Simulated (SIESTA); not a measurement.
# Short convergence ladders for Cu (Fm-3m, 1 atom in the cell)

```yaml
crystal:
  lattice:
    - [0.00000, 1.81042, 1.81042]
    - [1.81042, 0.00000, 1.81042]
    - [1.81042, 1.81042, 0.00000]
  atoms:
    - { symbol: Cu, position: [0.00000, 0.00000, 0.00000] }
```

Base method: GGA PBE, numerical atomic orbitals DZP, PseudoDojo PBE standard norm-conserving potentials (rewritten from UPF to PSML) in SIESTA.

Base settings: XC.functional = GGA; XC.authors = PBE; potentials = PseudoDojo PBE standard; PAO.BasisSize = DZP; PAO.EnergyShift = 0.005 Ry; MeshCutoff = 300 Ry; kgrid.MonkhorstPack = 6 6 6; OccupationFunction = MP; OccupationMPOrder = 0; ElectronicTemperature = 0.1 eV.

**The cutoff for other potential files**

Level: DFT, GGA PBE, numerical atomic orbitals DZP, PseudoDojo PBE stringent norm-conserving potentials (rewritten from UPF to PSML).

In this ladder: pseudopotentials = PseudoDojo PBE stringent.

The cutoffs marked as used are the first cell's. SIESTA rounds the real-space mesh up to a whole number of divisions for each cell, and at 165 and 210 Ry the compressed cell gets fewer divisions than the first. The negative energy differences in these two rows come from that mismatch, not from the compression.

The second cell is the first with its lattice scaled by 0.98.

The k-point mesh stays at the base's 6 6 6, so the ladder's end is converged at best in this setting alone.

Only quantities that move along the ladder and can be compared are tabulated.

| MeshCutoff | free energy less the last step's (meV/atom) | energy of the compressed cell less the first (meV/atom) | pressure (GPa) |
|---|---|---|---|
| 135 Ry (162 Ry used) | -131.98 | 34.36 | 3.27 |
| 165 Ry (205 Ry used) | -64.90 | -32.72 | 1.04 |
| 210 Ry (253 Ry used) | -32.10 | -7.79 | 0.59 |
| 360 Ry (364 Ry used) | -4.42 | 19.89 | -0.29 |
| 450 Ry (569 Ry used) | 0.57 | 18.26 | -0.31 |
| 600 Ry (648 Ry used) | 0.00 | 18.33 | -0.41 |

Coarsest MeshCutoff that holds the free energy within 5 meV/atom of the last step, with all finer ones: 360 Ry (364 Ry used); the step before is off by 32 meV/atom.

Coarsest MeshCutoff that holds the pressure within 0.5 GPa of the last step, with all finer ones: 360 Ry (364 Ry used); the step before is off by 1.00 GPa.

Coarsest MeshCutoff that holds the energy of the compressed cell less the first within 2 meV/atom of the last step, with all finer ones: 360 Ry (364 Ry used); the step before is off by 26 meV/atom.

**The setting basis size**

Level: DFT, GGA PBE, numerical atomic orbitals from SZ to TZDP, PseudoDojo PBE standard norm-conserving potentials (rewritten from UPF to PSML).

Moved along: PAO.BasisSize.

The second cell is the first with its lattice scaled by 0.98.

The mesh stays at the base's, so the ladder's end is converged at best in this setting alone.

The sets are ordered by size and need not be nested.

Only quantities that move along the ladder and can be compared are tabulated.

| basis (functions) | energy of the compressed cell less the first (meV/atom) | pressure (GPa) |
|---|---|---|
| SZ (10) | 174.52 | 32.20 |
| SZP (13) | 5.70 | -4.75 |
| DZ (16) | 0.32 | -4.62 |
| DZP (19) | 15.50 | -2.28 |
| TZP (25) | 19.08 | -1.08 |
| TZDP (28) | 17.91 | -1.18 |

Coarsest basis (functions) that holds the pressure within 0.2 GPa of the last step, with all finer ones: TZP (25); the step before is off by 1.1 GPa.

Coarsest basis (functions) that holds the energy of the compressed cell less the first within 2 meV/atom: not settled: the last two steps still differ by 1.2 meV/atom, over half the tolerance, so the ladder does not show it.

On the base run: the starting cell has typed, rounded lattice constants, without a prior relaxation at this level. Its lattice was rescaled by up to half a per cent. Spin polarisation is off. Values carry the incompleteness of an atom-centred basis. Without a gap this mesh is coarse (it stands for a supercell whose shortest vector is 15 Å).

Left out of this page: 2 runs of the series outside the window shown, repeating another row's setting, or not comparable.
